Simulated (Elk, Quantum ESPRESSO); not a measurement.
One structure in several programs: HoAgSn (P-6m2, 3 atoms in the cell)

Self-consistent single point.

```
HoAgSn
1.0
    4.83346     0.00000     0.00000
   -2.41673     4.18590     0.00000
    0.00000     0.00000     3.46945
Ho Ag Sn
1 1 1
Direct
  0.00000   0.00000   0.50000
  0.66667   0.33333   0.00000
  0.33333   0.66667   0.00000
```
Moments meant for the start (each program seeds them in its own way; μB, in the order of the atoms Ho Ag Sn): 4.0 0.0 0.0.

All programs got the same cell, k-point mesh and kind of occupations, and the same starting moments (in Quantum ESPRESSO's words: occupations = smearing; smearing = gaussian; degauss = 0.0073499 Ry; nspin = 2; K_POINTS = automatic 7 7 8 0 0 0); potentials, basis and cutoffs are each program's usual ones.

| code | model | size of the net moment (μB/atom) | k-points | cutoff |
|---|---|---|---|---|
| Quantum ESPRESSO | PBEsol, SSSP 1.1.2 efficiency (PBE) pseudopotentials | 1.20 | 40 | 60 Ry |
| Elk | PBEsol, all-electron FP-LAPW, Elk's shipped species files, LAPW+lo basis | 1.20 | 60 | rgkmax 8 |

The starting cell comes from a database of computed structures (which also holds hypothetical and non-ambient phases and stackings), without a prior relaxation at this level. On Quantum ESPRESSO's run: Spin-orbit coupling is off. With one magnetic atom in the cell only a parallel order is possible. With U or open f shells several self-consistent states can exist. The f electrons are in the valence without U or exact exchange, which can misplace them near the Fermi level. Spin-orbit terms, which matter for f shells, are left out, so the moments are of spin only and lack holmium's large orbital part.

### Question
Read from the table whether the programs agree on the net moment. What does this show, what does it leave untested, and which other quantities cannot be compared directly between them?

### Answer
They agree on the net moment to the digits shown, although one uses pseudopotentials and the other treats all electrons. This agreement does not test the functional, which both share. The zero of total energies and Fermi levels follows the potentials and each program's conventions, so they are not compared here. Elk treats all electrons, but the usual bases taken here (sphere radii, linearisation, local orbitals, empty states) were not tested for convergence, so the values are no reference for the others. Site moments depend on each program's spheres or projections; the total moment of the cell does not. The programs reduce the same mesh by symmetry to different extents, which changes the work and not the result.

Left out of this page: unnamed code (with a known weakness of the program); FLEUR (stopped by limits of time or memory).
